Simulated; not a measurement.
The reference is GeS2 in the 2H-MoS2 type structure (space group P6_3/mmc, No. 194; a = 3.382 Å, c = 10.391 Å; a hypothetical phase, not in the database extracts checked; layered, stacked along the Cartesian z axis).

Modification: every Ge is replaced by Mo; the structure is relaxed again.

Levels (PAW, earlier PAW set): PBEsol-D3(BJ) (420 eV, scalar-relativistic without spin-orbit coupling); PBEsol+SOC (420 eV, with spin-orbit coupling).

The geometry is relaxed with PBEsol-D3(BJ).

- PBEsol-D3(BJ) width of the top valence band: 1.88 eV
- PBEsol-D3(BJ) smallest direct gap: 1.79 eV
- PBEsol-D3(BJ) band gap: 0.52 eV
- PBEsol-D3(BJ) hole mass: 1.1 mₑ along c, 0.50 mₑ across (at Γ)

With PBEsol+SOC at the same geometry, the width of the top valence band hardly moves (1.88 eV against 1.87 eV); the smallest direct gap decreases by 0.03 eV, from 1.79 eV to 1.76 eV; the band gap remains 0.52 eV; the hole mass is still 1.1 mₑ along c, 0.50 mₑ across (at Γ).

Single points use the geometry relaxed with PBEsol-D3(BJ). Differences between runs with and without spin-orbit coupling are approximate. Masses are band curvatures over ±0.01 Å⁻¹ around the edge. Stability against distortions was not tested. The runs without spin-orbit coupling are not spin-polarised. On relaxing, the cell of MoS2 changed shape markedly (to a = 3.109 Å, c = 11.707 Å) but kept the space group P6_3/mmc and the 2H-MoS2 structure type.
